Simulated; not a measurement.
Consider the formation energy of GaO (P6₃/mmc) from the elements. Reaction: Ga (Cmce) + 1/2 O2 (gas) → GaO (P6₃/mmc). The sign is products less reactants. The value is per atom of the solid.

GaO (P6₃/mmc), 8 atoms in the cell; this is a structure built by hand that this text hasn't matched to a measured one, k-point mesh 12×12×4 on the run's own vectors.
```
CELL_PARAMETERS angstrom
      3.10104     0.00000     0.00000
     -1.55052     2.68558     0.00000
      0.00000     0.00000    12.68666
ATOMIC_POSITIONS crystal
  Ga 0.33333 0.66667 0.15191
  Ga 0.66667 0.33333 0.65191
  Ga 0.66667 0.33333 0.84809
  Ga 0.33333 0.66667 0.34809
  O  0.33333 0.66667 0.59554
  O  0.66667 0.33333 0.09554
  O  0.66667 0.33333 0.40446
  O  0.33333 0.66667 0.90446
```

Ga (Cmce), 4 atoms in the cell, k-point mesh 16×16×14 on the run's own vectors. Conventional cell: a = 4.5119 Å, b = 7.6295 Å, c = 4.5072 Å, α = β = γ = 90.00°.

An isolated O2 molecule (triplet) in a box of 11 × 11 × 13 Å.

All numbers come from an electronic-structure code, plane waves with PAW, the program's default PAW set, cutoff 420 eV, 500 eV for r2SCAN. The structures are at rest with PBE+D3(BJ); other levels are single points on them. HSE06 runs on coarser k-point meshes, mended by the PBE difference between the two meshes. Some cells are metallic or hold partly filled levels, where a hybrid on a coarse mesh is less sure. Neutral cells; Fermi-Dirac smearing of at most 0.10 eV in the solids, energies taken to zero width. The lattices are those relaxed with PBE+D3(BJ), so at other levels the solids can be strained, which adds to the spread. A dispersion term (D3(BJ), or D4 for r2SCAN) was computed beside these levels and is taken off wherever the name lacks it. Nuclei at rest; no vibrational terms. No structure search was made; lower ones may exist.

Task: Give the value at the level PBE.

Result: -1.43 eV/atom, for Ga (Cmce) + 1/2 O2 (gas) → GaO (P6₃/mmc).

Task: How does the value move with the functional?

Result: 
| Functional | value (eV/atom) | less PBE |
|---|---|---|
| PBE+D3(BJ) | -1.47 | -0.04 |
| r2SCAN | -1.60 | -0.17 |
| HSE06 | -1.51 | -0.08 |

The levels shown span 0.17 eV/atom, from r2SCAN (-1.60) to PBE (-1.43).
